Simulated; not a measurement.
Take BaSnO₃ in the cubic perovskite structure (space group Pm-3m, No. 221) as the base.

```
CELL_PARAMETERS angstrom
      4.17621     0.00000     0.00000
      0.00000     4.17621     0.00000
      0.00000     0.00000     4.17621
ATOMIC_POSITIONS crystal
  Ba 0.00000 0.00000 0.00000
  Sn 0.50000 0.50000 0.50000
  O  0.00000 0.50000 0.50000
  O  0.50000 0.50000 0.00000
  O  0.50000 0.00000 0.50000
```

All numbers come from PBE, no spin-orbit coupling, earlier PAW set.

For the base:

The smallest direct gap is 0.97 eV, the electron mass is 0.13 mₑ (at Γ) and the band gap is 0.48 eV. The lattice parameter a comes out as 4.176 Å.

Perturbation: cell and atoms relaxed at a pressure of 5 GPa.

**Question.** Estimate the effect on the smallest direct gap.

**Answer.** The smallest direct gap grows by 0.404 eV to 1.38 eV.

**Question.** Predict the new electron mass.

**Answer.** The electron mass (principal values) becomes 0.16 mₑ (at Γ) (base: 0.13 mₑ (at Γ)).

**Question.** What does the calculation give for the band gap after the change?

**Answer.** The band gap grows by 0.414 eV (0.48 eV → 0.90 eV).

**Question.** What happens to the lattice parameter a?

**Answer.** The lattice parameter a drops by 0.047 Å to 4.129 Å.

Load acts through the strain it causes; cell and atoms are relaxed under it. Effective masses come from finite differences of ±0.01 Å⁻¹. One number stands for values within 4 % of each other. Whether these cells are dynamically stable was not tested. No other phases were tried under pressure.
